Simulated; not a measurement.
Cell and atoms of amorphous carbon (C80):

```xyz
80
Lattice="9.1329 0.1005 0.3075 0.1007 9.2263 -0.0630 0.3073 -0.0628 9.0807" Properties=species:S:1:pos:R:3 pbc="T T T"
C      4.0471     4.4725     6.6901
C      2.5446    -0.0003     8.2010
C      4.6284     3.9181     5.5110
C      2.2040     7.8908     8.1344
C      6.6757     0.1451     3.1930
C      8.4953     5.7478     2.0192
C      7.8885     2.7978     8.3311
C      6.3247     5.1395     8.9910
C      2.8212     2.7377     8.8392
C      5.2500     2.6201     5.4722
C      1.7314     5.8643     6.6461
C      6.3060     8.6874     8.7342
C      6.7169     8.0462     4.0210
C      4.3841     5.3425     1.8625
C      6.6286     9.2362     7.5574
C      2.7544     3.3980     2.0106
C      4.7762     4.7639     4.3769
C      0.9779     2.5955     4.7457
C      9.0096     7.6200     5.4448
C      2.0474     0.9284     7.2361
C      2.1754     5.5245     3.1098
C      4.4927     4.1593     7.9280
C      6.5467     2.9320     7.6699
C      8.3307     7.4837     0.5069
C      1.2883     0.3848     6.0991
C      2.6203     4.8008     6.7963
C      1.3485     0.6030     3.4957
C      8.9639     9.2774     1.8352
C      8.7532     1.1246     0.8454
C      5.3316     4.9151     2.9941
C      7.1522     8.3899     0.5982
C      3.6326     4.1817     1.2833
C      0.3689     7.7215     1.1278
C      0.8584     3.6274     5.8269
C      5.5627     7.2866     3.8917
C      0.6446     5.2193     5.7995
C      2.3334     2.2863     1.1047
C      5.8691     4.0592     8.1597
C      8.4840     1.8628     9.1415
C      4.2488     7.1857     0.4218
C      2.9217     7.0387     1.1156
C      7.7734     2.3906     3.6646
C      3.3126     6.4012     2.4470
C      4.2769     7.6868     3.2527
C      7.8757     0.9535     3.9755
C      5.4281     2.0281     4.0662
C      5.0503     6.0375     0.6941
C      2.3319     2.3367     7.5190
C      9.2209     0.5088     3.2800
C      0.9373     6.2186     3.4593
C      6.7571     0.7954     6.4854
C      0.9690     8.2076     6.0199
C      6.5236     2.8430     3.4623
C      3.6775     3.8606     9.0167
C      4.8568     8.4367     9.1275
C      2.6764     0.4578     2.7737
C      6.5976     4.1562     2.8355
C      2.0133     3.4736     6.7272
C      3.2897     0.2501     0.2035
C      8.7225     3.4220     3.2518
C      2.0255     4.1364     2.9998
C      0.3410     6.1851     4.6937
C      5.3822     5.9114     4.1402
C      7.9416     4.5002     2.6128
C      0.8498     3.3513     3.4667
C      1.6382     7.2950     6.9502
C      8.1284     6.1271     0.6760
C      7.8362     8.1836     5.0500
C      1.2061     1.2431     4.8750
C      7.6675     5.2140     8.9262
C      8.9349     4.4296     6.9128
C      8.3574     4.1984     8.1046
C      7.4279     9.0189     1.8177
C      1.7836     7.4266     0.4705
C      7.5248     0.3853     5.3749
C      2.7481     0.9552     1.4220
C      6.0709     2.1300     6.5543
C      5.2303     0.7455     3.5096
C      4.0701     9.0705     3.2458
C      0.1533     6.6662     2.2675
```

Computed with PBE, scalar-relativistic without spin-orbit coupling (plane waves to 420 eV, PAW). In the spin-polarised cell the level spacing at the Fermi energy can part levels of unlike spin.

The cell was made by melting and quenching with the CHGNet potential and then relaxed with DFT. The hot cell started wider than the set density and was brought back towards it in steps. It is the lowest in DFT energy of 2 quenches. It is a model cell: composition and starting density were chosen by hand, and all elements were melted together. No dispersion term was used. A short ab initio anneal came between quench and relaxation. Its density started from a set value of 2.09 and ended at 2.09 g/cm³. The simulated quench (nominally 4100 K/ps over its main leg) is rapid and tends to freeze in more defects than a deposited or slowly cooled glass has. Values belong to this one cell and scatter from quench to quench. The volume was held where the preparation left it and the shape relaxed, at a PBE pressure of -3.2 GPa (tension). Stress components on the final sampling reach 3.4 GPa. On a 2×2×2 Γ-centred mesh force components of up to 0.24 eV/Å stay, since the relaxation ran on one k-point at (1/4, 1/4, 1/4).

Cut-offs for bonds: C-C 1.80 Å.

Task: Give the coordination numbers, mean bond lengths and angles.

Result: 
The mean coordination of C comes out as 3.08 (3 with 2, 68 with 3, 9 with 4). The mean C-C bond comes out as 1.468 Å (spread 0.076 Å, 123 counted) and the bond angle at C is mean 117.4°, spread 14.8°.

Task: Which atoms depart from the most common coordination of their element?

Result: C5 has 4 (C73 1.51 Å, C78 1.60 Å, C13 1.60 Å, C45 1.64 Å); C14 has 4 (C32 1.50 Å, C47 1.51 Å, C30 1.54 Å, C43 1.62 Å); C15 has 2 (C12 1.34 Å, C51 1.40 Å); C28 has 4 (C49 1.50 Å, C29 1.51 Å, C73 1.56 Å, C33 1.60 Å); C29 has 2 (C39 1.26 Å, C28 1.51 Å); C30 has 4 (C57 1.48 Å, C17 1.50 Å, C63 1.52 Å, C14 1.54 Å); C33 has 4 (C24 1.53 Å, C80 1.57 Å, C74 1.59 Å, C28 1.60 Å); C34 has 4 (C58 1.47 Å, C71 1.49 Å, C18 1.50 Å, C36 1.61 Å); C36 has 4 (C71 1.47 Å, C62 1.50 Å, C11 1.52 Å, C34 1.61 Å); C39 has 2 (C29 1.26 Å, C7 1.37 Å); C43 has 4 (C41 1.53 Å, C21 1.58 Å, C14 1.62 Å, C44 1.80 Å); C45 has 4 (C42 1.47 Å, C75 1.55 Å, C49 1.58 Å, C5 1.64 Å).
